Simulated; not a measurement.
## H on the 1x1 (100) surface of rock-salt TiN (cut with top plane N + Ti), one in a 2x2 cell, started at the site 'bridge N-Ti (span 2.1 Å)'

Host crystal: rock-salt TiN, a metal or without a clear band gap (PBE).

Level of theory: r2SCAN, at the PBE geometry (plane waves to 500 eV, PAW).

Slab: 33 atoms, 6.5 Å thick at the start under the adsorbate (thin: gaps and levels are the slab's own); k 5x5x1, smearing 0.1 eV, dipole-corrected; single point; on the structure that PBE left under its start's symmetry; no spin, no spin-orbit, no U, no dispersion correction. At the end it is bonded to Ti. In PBE it is, or lies within 0.03 eV of, the lowest of the starts that converged; the order may differ at this level.

```yaml
adsorption energy against ½ H2(g) at the same level: 0.16 eV
work_function_of_the_top_face: 4.39 eV
change_of_the_work_function: 1.67 eV
change_of_the_step_from_the_bottom_to_the_top_vacuum_level_against_the_clean_slab: 1.62 eV
height of the binding atom over the mean of the host atoms within 0.3 Å of the top one: 1.882 Å
nearest_host_atoms_of_the_binding_atom: Ti at 1.76 Å, N at 2.81 Å, N at 2.82 Å
note: in the relaxation the adsorbate left its starting site by 1.0 Å
cost: about 3.0 core-minutes (a rough figure)
```

A negative adsorption energy means that the adsorbate is more stable on the surface than in its reference.
